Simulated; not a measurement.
We consider Al2O3 (C2/m, No. 12, 10 atoms in the cell; start mp-7048; a measured phase of this formula has another space group), described by LDA (plane waves, PAW).

Numerical settings: plane-wave cutoff 520 eV, 12×12×6 k mesh (along the axes of the cell as run), Fermi–Dirac smearing 0.01 eV, scalar-relativistic PAW data made under PBE.

Cell (relaxed at this level):

```cif
data_Al8O12
_chemical_formula_sum 'Al8 O12'
_space_group_name_H-M_alt 'C2/m'
_space_group_IT_number 12
_space_group_name_Hall '-C 2y'
_cell_length_a 11.69017
_cell_length_b 2.89165
_cell_length_c 5.58628
_cell_angle_alpha 90.000
_cell_angle_beta 104.097
_cell_angle_gamma 90.000
loop_
_space_group_symop_operation_xyz
  'x, y, z'
  '-x, -y, -z'
  '-x, y, -z'
  'x, -y, z'
  'x+1/2, y+1/2, z'
  '-x+1/2, -y+1/2, -z'
  '-x+1/2, y+1/2, -z'
  'x+1/2, -y+1/2, z'
loop_
_atom_site_label
_atom_site_type_symbol
_atom_site_symmetry_multiplicity
_atom_site_Wyckoff_symbol
_atom_site_fract_x
_atom_site_fract_y
_atom_site_fract_z
_atom_site_occupancy
Al1 Al 4 i 0.09119 0.00000 0.79642 1
Al2 Al 4 i 0.15809 0.50000 0.31769 1
O1 O 4 i 0.16213 0.00000 0.10999 1
O2 O 4 i 0.49512 0.00000 0.25666 1
O3 O 4 i 0.17315 0.00000 0.56527 1
```
(The calculation used a cell of 10 atoms; values per cell refer to that cell.)

Estimate the band gap and smallest direct gap on the k points sampled that the calculation returns.


* **band gap**: 4.84 eV (indirect)
* **smallest direct gap on the k points sampled**: 5.14 eV

The computed numbers hold no vibrational or temperature effects.

Computing time: about 120 core-seconds (a rough figure).

A start named mp-… is a Materials Project structure, which need not be a measured phase.

The program is an electronic-structure code.
